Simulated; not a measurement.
The starting structures come from a database of crystals and need not be the phases stable at ambient conditions.

# Evanescent states of Zn(InS2)2 (Fd-3m, spinel, not sure to be the ambient phase, 14 atoms a cell, 22.2 Å³ an atom, -3 GPa at this level) along the normal of (001)

Level of theory: PBEsol (plane waves, PAW).

No gap correction and no spin-orbit coupling.

Energies count from the valence-band top; κ is the least over a 4×4 mesh across the current.

```json
[
 {"E (eV)": "0.04", "κ (1/Å)": "0.069", "where": "off Γ"},
 {"E (eV)": "0.10", "κ (1/Å)": "0.111", "where": "Γ"},
 {"E (eV)": "0.17", "κ (1/Å)": "0.106", "where": "Γ"},
 {"E (eV)": "0.24", "κ (1/Å)": "(withheld)", "where": "Γ"},
 {"E (eV)": "0.32", "κ (1/Å)": "(withheld)", "where": "Γ"},
 {"E (eV)": "0.39", "κ (1/Å)": "(withheld)", "where": "Γ"},
 {"E (eV)": "0.46", "κ (1/Å)": "(withheld)", "where": "Γ"},
 {"E (eV)": "0.53", "κ (1/Å)": "(withheld)", "where": "Γ"},
 {"E (eV)": "0.59", "κ (1/Å)": "(withheld)", "where": "Γ"},
 {"E (eV)": "0.67", "κ (1/Å)": "(withheld)", "where": "Γ"},
 {"E (eV)": "0.73", "κ (1/Å)": "(withheld)", "where": "Γ"},
 {"E (eV)": "0.81", "κ (1/Å)": "0.067", "where": "Γ"},
 {"E (eV)": "0.88", "κ (1/Å)": "0.055", "where": "Γ"},
 {"E (eV)": "0.94", "κ (1/Å)": "0.037", "where": "Γ"}
]
```

Complete the blanks.


- 0.24, κ (1/Å): 0.103
- 0.32, κ (1/Å): 0.101
- 0.39, κ (1/Å): 0.099
- 0.46, κ (1/Å): 0.097
- 0.53, κ (1/Å): 0.094
- 0.59, κ (1/Å): 0.089
- 0.67, κ (1/Å): 0.084
- 0.73, κ (1/Å): 0.076
